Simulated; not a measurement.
# Ti–O bond length (Å) in related cells

A. BaTiO3 (cubic perovskite, Pm-3m)
B. BaTiO3 (P4mm)
C. BaTiO3 (Amm2)
D. BaTiO3 (R3m)

Computed with an electronic-structure code (plane waves, PAW), the program's default PAW set. Each column's cells are at rest at that level. Cells were relaxed from undisplaced starts and kept the symmetry named, so a rest point need not be a minimum: cubic BaTiO3 is unstable to off-centring of Ti at low temperature, and its equal bonds are held by symmetry. Atoms count as bonded under 1.18 times the sum of their covalent radii (1.35 for H and a metal); two metal atoms count in their first shell alone, and not where both have two or more other neighbours. Mean, with the range where bonds differ.

```tsv
system	r2SCAN
A	1.997
B	2.014 (1.821 to 2.291)
C	2.017 (1.852 to 2.208)
D	2.018 (1.872 to 2.163)
```

With r2SCAN the value is lowest for A and highest for D.

The program is a first-principles code.
